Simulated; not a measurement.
**P: element substitutions**

Take P in the black-P type structure (space group Cmce, No. 64) as the base.

```cif
data_P8
_chemical_formula_sum 'P8'
_space_group_name_H-M_alt 'Cmce'
_space_group_IT_number 64
_space_group_name_Hall '-C 2ac 2'
_cell_length_a 3.34991
_cell_length_b 9.89818
_cell_length_c 3.82668
_cell_angle_alpha 90.000
_cell_angle_beta 90.000
_cell_angle_gamma 90.000
loop_
_atom_site_label
_atom_site_type_symbol
_atom_site_symmetry_multiplicity
_atom_site_Wyckoff_symbol
_atom_site_fract_x
_atom_site_fract_y
_atom_site_fract_z
_atom_site_occupancy
P1 P 8 f 0.00000 0.11118 0.05683 1
```
(The calculation used a cell of 4 atoms; values per cell refer to that cell.)

Each row replaces one element on all its sites; cell and atoms are relaxed.

Level of theory: Kohn–Sham DFT with the PBEsol-D3(BJ) functional, run with PAW and 420 eV plane waves, no spin-orbit coupling.

Candidates:
(a) P → Rh
(b) P → Si
(c) P → Sb

Before the change:

The shortest interatomic distance is 2.234 Å. At this level the cell's c axis shrank from 4.376 Å in the starting prototype to 3.827 Å and no gap is left, whereas real black phosphorus is a semiconductor.

Task: Order them by shortest interatomic distance, lowest first.

Result: (a) P → Rh (2.386 Å), (b) P → Si (2.470 Å), (c) P → Sb (2.864 Å)

Swap products start from the parent's structure and symmetry. Here Rh and Si relaxed out of the black-P type into a tetragonal structure (I4/mmm), while Sb stayed in Cmce, so the distances compare different structures. All three are hypothetical, and stability was not tested. The D3 term's C6 switches between coordination references near this geometry, which can add small steps to energies.
